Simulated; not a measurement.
We consider rock-salt TbN, described by PBEsol (plane waves, PAW).

Settings: plane-wave cutoff 520 eV, 20×20×20 k mesh, Fermi–Dirac smearing 0.05 eV, spin-polarised with parallel moments, scalar-relativistic PAW data made under PBE.

Energies at three volumes about the minimum:

| V (Å³/atom) | E − E_lowest (meV/atom) |
|---|---|
| 13.692 | 2.99 |
| 13.972 | 0.00 |
| 14.251 | 2.71 |

Question: Fit a parabola by hand: where is the minimum, and what is the bulk modulus?

Answer: Slopes: (0.00 − 2.99)/(13.972 − 13.692) = -10.679 and (2.71 − 0.00)/(14.251 − 13.972) = 9.713 meV/Å³. Curvature E″ = 2 × (9.713 − (-10.679))/(14.251 − 13.692) = 72.959 meV/Å⁶. From the middle of the first interval, the slope vanishes at V0 = 13.8320 − (-10.679)/72.959 = 13.978 Å³/atom. B = V0 E″ = 13.978 × 72.959 meV/Å³ × 0.1602 GPa per meV/Å³ = 163 GPa. The full Birch–Murnaghan fit to all volumes gives V0 = 13.974 Å³/atom and B0 = 163 GPa.

Measured, for comparison: equilibrium volume per atom 14.90 Å³/atom (temperature not stated, not corrected to a static lattice; as tabulated in Natali et al. (2013), arXiv:1208.2410). Computed less measured: equilibrium volume per atom -6.2 %.

Note: the magnetic order was assumed, not searched for or taken from measurement; the 4f shell is treated without U or exact exchange, so its levels and filling can be wrong; the volume lies 7 % below that of the published cell.
